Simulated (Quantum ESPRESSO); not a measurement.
A working Quantum ESPRESSO input for Sb₂Se₃ (Pnma, 20 atoms in the cell) (DFT, PBE, plane waves, PSlibrary PAW (PBE) pseudopotentials):

```fortran
&control
    calculation = 'scf'
    prefix = 'Sb2Se3'
    outdir = './out'
    pseudo_dir = './'
    tprnfor = .true.
    tstress = .true.
/
&system
    ibrav = 0
    nat = 20
    ntyp = 2
    ecutwfc = 30
    ecutrho = 180
    occupations = 'smearing'
    smearing = 'gauss'
    degauss = 0.0036749
/
&electrons
    conv_thr = 1.0e-11
/
ATOMIC_SPECIES
Sb   121.7600  Sb.pbe-n-kjpaw_psl.1.0.0.UPF
Se    78.9710  Se.pbe-n-kjpaw_psl.1.0.0.UPF
ATOMIC_POSITIONS crystal
Sb    0.1403200000    0.7500000000    0.0380900000
Sb    0.8596800000    0.2500000000    0.9619100000
Sb    0.3596800000    0.2500000000    0.5380900000
Sb    0.6403200000    0.7500000000    0.4619100000
Sb    0.0338100000    0.2500000000    0.3295900000
Sb    0.9661900000    0.7500000000    0.6704100000
Sb    0.4661900000    0.7500000000    0.8295900000
Sb    0.5338100000    0.2500000000    0.1704100000
Se    0.9483500000    0.7500000000    0.1275300000
Se    0.0516500000    0.2500000000    0.8724700000
Se    0.5516500000    0.2500000000    0.6275300000
Se    0.4483500000    0.7500000000    0.3724700000
Se    0.2053300000    0.2500000000    0.1921000000
Se    0.7946700000    0.7500000000    0.8079000000
Se    0.2946700000    0.7500000000    0.6921000000
Se    0.7053300000    0.2500000000    0.3079000000
Se    0.6273500000    0.7500000000    0.0541000000
Se    0.3726500000    0.2500000000    0.9459000000
Se    0.8726500000    0.2500000000    0.5541000000
Se    0.1273500000    0.7500000000    0.4459000000
K_POINTS automatic
1 3 1  0 0 0
CELL_PARAMETERS angstrom
  12.5475010000     0.0000000000     0.0000000000
   0.0000000000     4.0615830000     0.0000000000
   0.0000000000     0.0000000000    11.8893340000
```

The run converged in 15 iterations: free energy E − TS -68757.7291 eV; pressure -1.18 GPa; largest force (vector length) 0.253 eV/Å. Each of these slips is then made, one at a time:

(1)
```diff
-    smearing = 'gauss'
+    smearing = 'fermi'
```

(2)
```diff
     degauss = 0.0036749
-/
 &electrons
```

Question: Predict the outcome of each change.

Answer: 
(1) A value that the program does not know. The program stopped before any SCF iteration.
```
Error in routine  set_occupations (1):
smearing fermi unknown
```

(2) A namelist without its closing slash. The program stopped before any SCF iteration.
```
Error in routine  read_namelists (1):
bad line in namelist &system: "&electrons" (error could be in the previous line)
```

The starting cell comes from a database of computed structures (which also holds hypothetical and non-ambient phases and stackings), without a prior relaxation at this level. Its lattice was rescaled by a random factor within 2.5 % of one. A gap is left out here, as mesh or smearing make it unsure.

Left out of this page: 3 runs of the series outside the window shown, repeating another row's setting, or not comparable.
